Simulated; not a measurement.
Take PbTiO3 in the cubic perovskite structure (space group Pm-3m, No. 221) as the base.

```
PbTiO3
1.0
    3.93551     0.00000     0.00000
    0.00000     3.93551     0.00000
    0.00000     0.00000     3.93551
Pb Ti O
1 1 3
Direct
  0.00000   0.00000   0.00000
  0.50000   0.50000   0.50000
  0.00000   0.50000   0.50000
  0.50000   0.50000   0.00000
  0.50000   0.00000   0.50000
```

Cartesian axes are those of the cell as printed.

Computed with r2SCAN, PAW, 500 eV (no spin-orbit coupling), earlier PAW set.

Strains are applied to the cell and any free atomic positions relax; under biaxial strain the out-of-plane vector relaxes too.

One change was made to it. Results:

```json
[
 {"quantity": "band gap", "base": "1.93 eV", "after": "1.91 eV"},
 {"quantity": "shortest interatomic distance", "base": "1.968 Å", "after": "1.961 Å"},
 {"quantity": "smallest direct gap", "base": "1.93 eV", "after": "1.91 eV"}
]
```

Name the change that was made.
(A) uniaxial strain ε_yy = −0.35 %
(B) uniaxial strain ε_zz = −1.19 %
(C) isotropic strain +1.20 %
(D) biaxial strain +3.87 %, plane normal [110], relaxed out of plane

A, uniaxial strain ε_yy = −0.35 %. For comparison, the band gap in the other runs: uniaxial strain ε_zz = −1.19 % gives 1.86 eV; isotropic strain +1.20 % gives 1.96 eV; biaxial strain +3.87 %, plane normal [110], relaxed out of plane gives 1.77 eV.

Spin-orbit coupling, missing from the scalar runs, can matter with Pb. Whether these cells are dynamically stable was not tested. The final runs are not spin-polarised. Many cubic perovskites are stable only at high temperature; tilts and polar distortions were not tested. This is not the structure that PbTiO3 has at room temperature and ambient pressure.
